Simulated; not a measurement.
A bare Na wire along [100], 5 atoms a period, off equilibrium:

```
CELL_PARAMETERS angstrom
     15.50000     0.00000     0.00000
      0.00000    15.50000     0.00000
      0.00000     0.00000     4.20000
ATOMIC_POSITIONS crystal
  Na 0.36452 0.36452 0.50000
  Na 0.36452 0.63548 0.50000
  Na 0.50000 0.50000 0.00000
  Na 0.63548 0.36452 0.50000
  Na 0.63548 0.63548 0.50000
```

Calculation: PBE (plane waves to 420 eV, PAW). Mesh 1×1×16. No spin polarisation. Periodic along z alone, with about 11 Å of vacuum beside it. An idealised model, cut from the bulk lattice. Fermi–Dirac width 0.05 eV.

### Question
What forces act on the atoms (eV/Å, in the order given)?

### Answer
| atom | Fx | Fy | Fz |
|---|---|---|---|
| Na1 | 0.108 | 0.108 | 0.000 |
| Na2 | 0.108 | -0.108 | 0.000 |
| Na3 | 0.000 | 0.000 | 0.000 |
| Na4 | -0.108 | 0.108 | 0.000 |
| Na5 | -0.108 | -0.108 | 0.000 |
